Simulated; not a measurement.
A geometry from early in the relaxation of Cl on the 1x1 (10-10) surface of wurtzite ZnO (cut with top plane O + Zn), one in a 2x1 cell, started at the site 'hollow O-O-Zn-Zn-Zn'.

Host crystal: wurtzite ZnO, with a band gap (PBE, scalar-relativistic without spin-orbit coupling).

```xyz
33
Lattice="6.5590 0.0000 0.0000 0.0000 5.2938 0.0000 0.0000 0.0000 28.5000" Properties=species:S:1:pos:R:3 pbc="T T T"
O      1.6397     1.9981     9.5337
O      4.9192     1.9981     9.5337
Zn     1.6397     5.4592     9.8703
Zn     4.9192     5.4592     9.8703
O      0.0000     4.6170    10.4747
O      3.2795     4.6170    10.4747
Zn     0.0000     2.6193    10.3425
Zn     3.2795     2.6193    10.3425
O      0.0000     1.9680    12.3364
O      3.2795     1.9680    12.3364
Zn     0.0000     5.2726    12.4339
Zn     3.2795     5.2726    12.4339
O      1.6397     4.6064    13.3227
O      4.9192     4.6064    13.3227
Zn     1.6397     2.5965    13.2567
Zn     4.9192     2.5965    13.2567
O      1.6511     1.9589    15.1653
O      4.9078     1.9589    15.1653
Zn     1.6340     5.2482    15.2379
Zn     4.9250     5.2482    15.2379
O      0.0000     4.6088    16.1500
O      3.2795     4.6209    16.1530
Zn     0.0000     2.6216    16.0372
Zn     3.2795     2.6285    16.0699
O      0.0000     1.9399    17.9051
O      3.2795     2.0140    18.0381
Zn     0.0000     5.2829    18.1213
Zn     3.2795     5.3283    18.0889
O      1.6863     4.6882    18.8794
O      4.8727     4.6882    18.8794
Zn     1.6021     2.7792    18.7052
Zn     4.9568     2.7792    18.7052
Cl     0.0000     3.3690    20.4528
```

Model: 33-atom slab, 9.4 Å thick at the start under the adsorbate (thin: gaps and levels are the slab's own), 3x4x1 mesh, Fermi-Dirac 0.01 eV, dipole correction, one frame; symmetry of the start imposed; spin-polarised, no spin-orbit, no U, no dispersion correction.

Question: Which of the free atoms feel forces over three tenths of the largest with PBE, and what are they? Held atoms (counted from 1): 1, 2, 3, 4, 5, 6, 7, 8, 9, 10, 11, 12, 13, 14, 15, 16.

Answer: 

| atom | Fx (eV/Å) | Fy | Fz |
|---|---|---|---|
| Cl33 | 0.00 | -0.90 | 1.43 |
| O29 | -0.14 | 0.43 | -0.71 |
| O30 | 0.14 | 0.43 | -0.71 |
| O25 | 0.00 | 0.00 | -0.54 |
| Zn31 | -0.22 | -0.08 | 0.41 |
| Zn32 | 0.22 | -0.08 | 0.41 |
